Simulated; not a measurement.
The slab is beta-cristobalite SiO2(111) with single silanols, 2x2 cell, lowest Si atoms H-capped and held; cell 10.3 x 10.3 Å at 60°; in-plane lattice constant set by hand; about 7 Å thick over the host's atoms, 24 atoms held. All values below come from PBE-D3(BJ) (plane waves to 420 eV, PAW). Sampling: 1x1x1 k points. The slab states were run without spin polarisation. Results hold for this slab, coverage and mesh. Energies are static: no zero-point or thermal part. Each state was relaxed from one prepared geometry.

End state of this step: the surface fragment of BCl3 exchanges a second ligand with a neighbouring O-H group. Atoms near the product:

```csv
atom,x (Å),y (Å),z (Å)
Si(8),-4.929,-0.224,7.645
O(34),-3.614,0.727,7.443
O(35),-4.637,-1.726,7.086
O(48),-0.752,0.985,8.836
H(49),-3.609,-0.912,10.145
O(52),-2.594,-4.930,9.284
O(54),-5.112,-0.232,9.285
H(55),-5.933,-0.600,9.641
B(a0),-1.103,2.237,9.292
Cl(a1),-2.527,-1.522,10.565
Cl(a3),-0.193,2.814,10.734
```

Problem. What energy does it take to move HCl into the gas, one a cell, with the surface relaxed behind it, and what are its closest contacts before it leaves?

Solution. 0.29 eV. Its closest contacts to the rest of the cell: H(49)...O(54) 1.86 Å, H(49)...H(55) 2.40 Å, H(49)...Si(8) 2.91 Å.

The cristobalite slab is an idealised model of a hydroxylated silica surface, not a relaxed bulk phase.
